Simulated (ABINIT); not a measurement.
ABINIT run on LiTl (Pm-3m, 2 atoms in the cell): self-consistent single point.

Method of the run: PBEsol, norm-conserving pseudopotentials (PseudoDojo nc-fr-04 PBEsol standard) (plane waves; ABINIT).

```
LiTl
1.0
    3.43978     0.00000     0.00000
    0.00000     3.43978     0.00000
    0.00000     0.00000     3.43978
Li Tl
1 1
Direct
  0.00000   0.00000   0.00000
  0.50000   0.50000   0.50000
```

Reference input (self-consistent single point, DFT, PBEsol, plane waves, norm-conserving pseudopotentials (PseudoDojo nc-sr-04 PBEsol standard)): pseudos = [Li.upf, Tl.upf]; ecut = 1007 eV; occopt = 7; tsmear = 0.00183747 Ha; ngkpt = 13 13 13; nshiftk = 1; shiftk = 0 0 0; potentials = PseudoDojo nc-sr-04 PBEsol standard; nband = 13; kptopt = 1; nstep = 60; tolvrs = 1e-11. This run's input differs from it in these lines:

```diff
@@ -1,2 +1,2 @@
-# LiTl, PseudoDojo nc-sr-04 PBEsol standard
+# LiTl, PseudoDojo nc-fr-04 PBEsol standard
 pp_dirpath "./"
```

Its files differ too (potentials: PseudoDojo nc-sr-04 PBEsol standard → PseudoDojo nc-fr-04 PBEsol standard).

The program printed (abridged):

```
--- !BeginCycle
solver: {iscf: 7, nstep: 60, nline: 4, wfoptalg: 0, }
tolerances: {tolvrs: 1.00E-11, }
...

     iter   Etot(hartree)      deltaE(h)  residm     vres2
 ETOT  1  -67.637575790441    -6.764E+01 2.017E-01 2.221E+01
 ETOT  2  -67.705711916599    -6.814E-02 4.441E-02 3.310E-01
 ETOT  3  -67.705777111067    -6.519E-05 5.192E-03 9.911E-02
 ETOT  4  -67.705789154153    -1.204E-05 1.131E-03 8.830E-03
 ETOT  5  -67.705791285874    -2.132E-06 4.726E-04 4.913E-05
 ETOT  6  -67.705791292886    -7.012E-09 2.370E-04 8.673E-07
 ETOT  7  -67.705791293072    -1.864E-10 1.240E-04 8.854E-10
 ETOT  8  -67.705791293072     4.263E-14 9.178E-05 4.655E-11
 ETOT  9  -67.705791293071     6.395E-13 9.826E-05 2.783E-13
 At SCF step    9       vres2   =  2.78E-13 < tolvrs=  1.00E-11 =>converged.

 Cartesian components of stress tensor (hartree/bohr^3)
  sigma(1 1)=  3.08650891E-05  sigma(3 2)=  0.00000000E+00
  sigma(2 2)=  3.08650891E-05  sigma(3 1)=  0.00000000E+00
  sigma(3 3)=  3.08650891E-05  sigma(2 1)=  0.00000000E+00

 ----iterations are completed or convergence reached----

 reduced coordinates (array xred) for    2 atoms
       0.000000000000      0.000000000000      0.000000000000
       0.500000000000      0.500000000000      0.500000000000
 cartesian forces (eV/Angstrom) at end:
    1     -0.00000000000000    -0.00000000000000    -0.00000000000000
    2     -0.00000000000000    -0.00000000000000    -0.00000000000000
 frms,max,avg= 0.0000000E+00 0.0000000E+00   0.000E+00  0.000E+00  0.000E+00 e/A
   [... lines left out ...]
 Fermi (or HOMO) energy (hartree) =   0.17271   Average Vxc (hartree)=  -0.36691
 Fermi (or HOMO) energy (eV) =   4.69976   Average Vxc (eV)=  -9.98400
   [... lines left out ...]
total_energy        : -6.77057912930713E+01
total_energy_eV     : -1.84236827642081E+03
band_energy         : -5.49050822536394E+00
...

-Cartesian components of stress tensor (GPa)         [Pressure= -9.0808E-01 GPa]
- sigma(1 1)=  9.08082119E-01  sigma(3 2)=  0.00000000E+00
- sigma(2 2)=  9.08082119E-01  sigma(3 1)=  0.00000000E+00
- sigma(3 3)=  9.08082119E-01  sigma(2 1)=  0.00000000E+00

 Calculation completed.
```

The run converged in 9 iterations. Against the reference run the pressure goes from -0.76 to -0.91 GPa. Both runs have nspinor = 1, so spin–orbit coupling is off even with the fully relativistic potentials: the shift comes from the change of potential files, not from spin–orbit coupling.

The starting cell comes from a database of computed structures (which also holds hypothetical and non-ambient phases and stackings), without a prior relaxation at this level.

Cost on one core of a shared machine: roughly 80 s.
